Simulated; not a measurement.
Band structure of a (001) slab of Hf (cut from a parent of space group no. 194; 4 atoms in the cell).

```xyz
4
Lattice="3.2425 0.0000 0.0000 -1.6213 2.8081 0.0000 0.0000 0.0000 19.5676" Properties=species:S:1:pos:R:3 pbc="T T T"
Hf     0.0000     1.8721     6.0000
Hf     1.6213     0.9360     8.5225
Hf     0.0000     1.8721    11.0451
Hf     1.6213     0.9360    13.5676
```

Method: PBE, PAW files (plane waves).

Settings: kpoints.mp_grid.grid = 9 9 1; hamiltonian.xc = pbe; hamiltonian.pseudopotentials = {kind: paw} (the program's default PAW files); scf.occupations.method = gaussian; scf.occupations.width = 0.05 eV; kpoints.band_path.path = [[0.0, 0.0, 0.0], [0.5, 0.0, 0.0], [0.33333333, 0.33333333, 0.0], [0.0, 0.0, 0.0]]; kpoints.band_path.npoints = 8.

The starting cell comes from a database of computed structures (which also holds hypothetical and non-ambient phases and stackings), without a prior relaxation at this level. The slab is cut from that crystal, and its faces are unrelaxed. Its lattice was rescaled in the plane by a random factor within 2.5 % of one. Spin-orbit coupling is off.

Levels in eV from the Fermi level, bands 48 to 55:
```csv
point,48,49,50,51,52,53,54,55
Γ,-3.70,-0.07,0.04,0.59,0.60,1.07,1.07,1.14
M,-2.54,-1.62,-1.15,-0.94,0.14,0.47,1.10,1.12
K,-1.44,-1.33,-1.03,-1.03,-0.04,-0.04,0.15,0.17
```

Bands cross the Fermi level along this path, so the cell is metallic at this level.

Keys are those of the program.
